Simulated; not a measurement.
The starting structures come from a database of crystals and need not be the phases stable at ambient conditions.

```yaml
crystal:
  lattice:
    - [3.90929, 0.00000, 0.00000]
    - [0.00000, 5.52212, 0.00000]
    - [0.00000, 0.00000, 3.90929]
  atoms:
    - { symbol: Zn, position: [0.00000, 0.23694, 0.50000] }
    - { symbol: Zn, position: [0.50000, 0.76306, 0.00000] }
    - { symbol: Se, position: [0.00000, 0.50000, 0.00000] }
    - { symbol: S, position: [0.50000, 0.00000, 0.50000] }
```

Space group of this cell: P-4m2. The cell is taken as given.

Computed with r2SCAN (plane waves, PAW).

The current runs along the normal of the first two printed vectors; no spin-orbit coupling. Scaled by the factor s: both lengths across the current (ions clamped). Meshes 8×6×8 and 8×6 across the current in all rows. κ is read at the computed energy nearest mid-gap, on a grid with steps of 0.11 to 0.12 eV.

| s | mean pressure (GPa) | slowest mid-gap decay constant κ (1/Å) |
|---|---|---|
| 0.98 | 3.2 | 0.151 |
| 1.00 | 0.0 | 0.143 |
| 1.02 | -2.6 | ? |

Question: Take the slope of the slowest mid-gap decay constant κ against ln s from the two given rows, extrapolate to s = 1.02, and say what the run there gives.

Answer: Slope = (0.151 − 0.143) / ln 0.98 = -0.396 1/Å. The line gives 0.143 + (-0.396) × ln 1.02 = 0.135 1/Å. The run gives 0.134 1/Å, close to the line. The energy grid is too coarse to read a curvature from the small difference.
